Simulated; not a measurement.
**B: P = 7.5 GPa**

Start from B (space group Cmce, No. 64; a = 2.9254 Å, b = 5.3063 Å, c = 3.2489 Å). This is a hypothetical α-Ga-type cell, not boron's stable form at these pressures, which is built of icosahedra and semiconducting.

Perturbation: a hydrostatic pressure of 7.5 GPa.

The values are results of PBEsol, PAW, 420 eV (scalar-relativistic without spin-orbit coupling), not measurements. Settings: 13×13×10 k-points, 0.05 eV Fermi–Dirac smearing.

The volume per atom decreases by 0.17 Å³ (6.30 Å³ → 6.14 Å³) and the density grows by 0.08 g/cm³ to 2.92 g/cm³. The enthalpy H = E + PV relative to the base's energy amounts to +0.29 eV/atom and the band gap stays zero.

No symmetry-breaking start was tried, so stability is untested.
